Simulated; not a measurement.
A periodic model of molten Hf18O39Ga2: The frame is taken from the liquid, at a set temperature of 3300 K (mean kinetic temperature of the stretch 3263 K), run with the CHGNet potential and a short-range wall. O atoms were pushed apart under 1.9 Å during the dynamics, to hinder bonds among them. The volume is set by the preparation, not predicted. It is a model cell: composition and starting density were chosen by hand, and all elements were melted together. The stretch lasted under a few ps.

```
CELL_PARAMETERS angstrom
      9.12047     0.00000     0.00000
      0.00000     9.12047     0.00000
      0.00000     0.00000     9.12047
ATOMIC_POSITIONS crystal
  Hf 0.85981 0.71623 0.58912
  Hf 0.35685 0.53689 0.42587
  Hf 0.81006 0.20049 0.92501
  Hf 0.03053 0.64108 0.97546
  Hf 0.68160 0.83295 0.91096
  Hf 0.99401 0.49697 0.30661
  Hf 0.00751 0.38607 0.69292
  Hf 0.21182 0.35357 0.00056
  Hf 0.47648 0.99017 0.54022
  Hf 0.66239 0.78011 0.24562
  Hf 0.62875 0.34432 0.53033
  Hf 0.83606 0.03655 0.51152
  Hf 0.25957 0.22402 0.36501
  Hf 0.31009 0.72738 0.71100
  Hf 0.20012 0.07121 0.73705
  Hf 0.62873 0.08484 0.18190
  Hf 0.56603 0.47503 0.83407
  Hf 0.05437 0.03065 0.06812
  O  0.90991 0.19137 0.13600
  O  0.04842 0.47083 0.10916
  O  0.64743 0.16411 0.44624
  O  0.67003 0.91787 0.70720
  O  0.64092 0.67117 0.06926
  O  0.50115 0.71714 0.78744
  O  0.42492 0.33191 0.46613
  O  0.51320 0.87876 0.10328
  O  0.59624 0.29424 0.76619
  O  0.88481 0.64069 0.21205
  O  0.18124 0.88711 0.87366
  O  0.15201 0.90891 0.19221
  O  0.82145 0.51397 0.64801
  O  0.12052 0.48852 0.51569
  O  0.79859 0.21148 0.68332
  O  0.22743 0.32006 0.78816
  O  0.21616 0.66473 0.06770
  O  0.01316 0.16009 0.87753
  O  0.01570 0.18338 0.46258
  O  0.40466 0.00072 0.75530
  O  0.43820 0.11540 0.32564
  O  0.28087 0.41562 0.27622
  O  0.30024 0.13014 0.56144
  O  0.49250 0.58834 0.26860
  O  0.83555 0.71339 0.81287
  O  0.23554 0.18087 0.14356
  O  0.74889 0.47397 0.32544
  O  0.42400 0.77531 0.50407
  O  0.38900 0.51424 0.68954
  O  0.39892 0.44470 0.96366
  O  0.97790 0.92884 0.66003
  O  0.15511 0.57740 0.80592
  O  0.88442 0.86074 0.03818
  O  0.86216 0.41422 0.88165
  O  0.79020 0.96266 0.29842
  O  0.64835 0.03891 0.96862
  O  0.17168 0.66761 0.34727
  O  0.66824 0.74402 0.45447
  O  0.62125 0.29483 0.11362
  Ga 0.33856 0.79408 0.20585
  Ga 0.64947 0.49876 0.14668
```

Level of theory: PBE, scalar-relativistic without spin-orbit coupling (plane waves to 420 eV, PAW). Sampling: the zone centre alone; Fermi-Dirac width 0.1 eV; no spin polarisation.

What static pressure (without the ions' kinetic part) does the frame have on this sampling and cutoff?

3.86 GPa

Which atoms bear the largest forces, and how large is the r.m.s. force component?

Hf17 (6.46 eV/Å along [-0.52, 0.81, 0.26]), Hf12 (5.75 eV/Å along [0.56, 0.67, 0.49]), Hf10 (5.72 eV/Å along [0.71, -0.44, 0.54]), Ga59 (5.63 eV/Å along [-0.08, -0.83, 0.55]), O23 (5.62 eV/Å along [0.13, -0.37, -0.92]), Ga58 (5.40 eV/Å along [-0.89, -0.29, -0.35]), Hf2 (5.09 eV/Å along [-0.53, 0.79, 0.32]), O39 (4.77 eV/Å along [0.32, -0.89, -0.32]). The r.m.s. component is 2.03 eV/Å.
